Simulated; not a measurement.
## Carrier properties of GaP under load (space group Imm2)

Given:

```yaml
crystal:
  lattice:
    - [-0.01808, 2.70834, 2.74036]
    - [2.70834, -0.01808, 2.74036]
    - [2.69027, 2.69027, 0.00000]
  atoms:
    - { symbol: Ga, position: [0.99910, 0.99910, 0.00090] }
    - { symbol: P, position: [0.25090, 0.25090, 0.24910] }
```

The numbers are results of r2SCAN with spin-orbit coupling, rigid bands (plane waves, PAW), not measurements. Condition of this run: uniaxial stress along [110] of 2 GPa (compression positive) (the target of the relaxation). How the cell was made: cell and atoms relaxed with r2SCAN, then loaded as said.

The band gap comes out as 1.71 eV. The electron conductivity mass (300 K, dilute) comes out as 0.40 (x), 0.40 (y), 0.25 (z) mₑ. The hole conductivity mass (300 K, dilute) is 0.31 (x), 0.31 (y), 0.46 (z) mₑ. These masses come from the diagonal of the conductivity tensor along the Cartesian axes. For holes the xy element is nearly as large as the xx one, so they aren't isotropic in the xy plane: they are much lighter along the load axis [110] than along [1-10]. The effective density of states N_c (300 K) is 2.6e19 cm⁻³. The effective density of states N_v (300 K) comes out as 9.7e18 cm⁻³. The density-of-states mass, electrons comes out as 1.02 mₑ and the density-of-states mass, holes is 0.53 mₑ. The Seebeck coefficient, n-type 1e19 cm⁻³, 300 K is -303 μV/K, the Seebeck coefficient, p-type 1e19 cm⁻³, 300 K comes out as 259 μV/K and the best p-type power factor at 300 K for τ = 10 fs (best axis; densities from 1e16 to 1e21 cm⁻³ tried, whether or not they can be reached) is 13.8 μW/(cm·K²) at 3e20 cm⁻³.

Rigid bands; masses and Seebeck coefficients take one relaxation time τ for all states and one kind of carrier; polarons and phonon drag are left out.
